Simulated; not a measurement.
The program is run on Mn₃Pd₅ (P1, 8 atoms in the cell), and the run fails. The aim is a self-consistent single point with DFT, PBEsol, plane waves, PAW files made with PBE.

The input file:

Input:
```yaml
crystal:
  lattice:
    - [3.58456500, -4.08395000, 0.00000000]
    - [3.58456500, 4.08395000, 0.00000000]
    - [0.00000000, 0.00000000, 4.09912000]
  atoms:
    - { symbol: Mn, position: [-0.00268500, -0.00037200, -0.00307200], spin: 4.0 }
    - { symbol: Mn, position: [0.27599700, 0.72156300, 0.50033600], spin: 4.0 }
    - { symbol: Mn, position: [0.72696900, 0.28057600, 0.50768000], spin: 4.0 }
    - { symbol: Pd, position: [0.50015100, 0.49137500, 0.00335000] }
    - { symbol: Pd, position: [0.50171000, -0.00395900, -0.00031500] }
    - { symbol: Pd, position: [-0.00188300, 0.50523100, 0.00509900] }
    - { symbol: Pd, position: [0.22301200, 0.21961200, 0.49240900] }
    - { symbol: Pd, position: [0.77672900, 0.78597400, 0.49451400] }
basis:
  ecutwfc: 40
kpoints:
  mp_grid: { grid: [3, 3, 4] }
hamiltonian:
  xc: pbesol
  pseudopotentials: { paw: { folder: ./paw }, kind: paw }
magnetization:
  spin_polarized: true
scf:
  occupations: { method: cold, width: 0.0073 Ry }
output:
  forces: true
  eigenvalues: true
  stress: true
```

The program printed (abridged):

```
Error: inconsistent input (basis.ecutwfc, kpoints): the smallest per-k basis holds n_pw = 64 plane waves (k-point 2, counted from 0 among those solved) but the deck needs at least 74 band(s) per channel, and no run solves more bands than the smallest per-k basis has plane waves; raise basis.ecutwfc until the smallest per-k basis, which caps the automatic band count, holds at least 74 plane waves
```

Q: Read the log: what does the program object to, and what is the fix?

A: The fault is this: a cutoff meant in Ry typed as a bare number, read as eV; here the program stops on it instead of giving results. To fix it, convert the value to the unit that the key expects. The program stopped before any SCF iteration.

The sound input it was made from differs as follows (other fixes are possible):
```diff
-basis:
-  ecutwfc: 40
```

With that input, the run converged in 17 iterations: free energy E − TS (on the zero of these files) -46140.9723 eV; Fermi level (on the code's own zero) 17.31 eV; pressure -6.07 GPa; largest force (vector length) 0.344 eV/Å; size of the cell's spin moment 13.72 μB (DFT, PBEsol, plane waves, PAW files made with PBE).

On the sound input: the starting cell comes from a database of computed structures (which also holds hypothetical and non-ambient phases and stackings), without a prior relaxation at this level. Its atoms were displaced at random from the sites of space group no. 65. The magnetic order is the one reached from the typed start; others were not searched systematically. The program warned that, by what it read of turns of the moments, another magnetic order lies lower. With a pressure of about -6 GPa the cell is away from its equilibrium volume at this level. The program's pressure includes its estimate of the finite-basis (Pulay) stress. Without a gap this mesh is coarse (it stands for a supercell whose shortest vector is 16 Å).
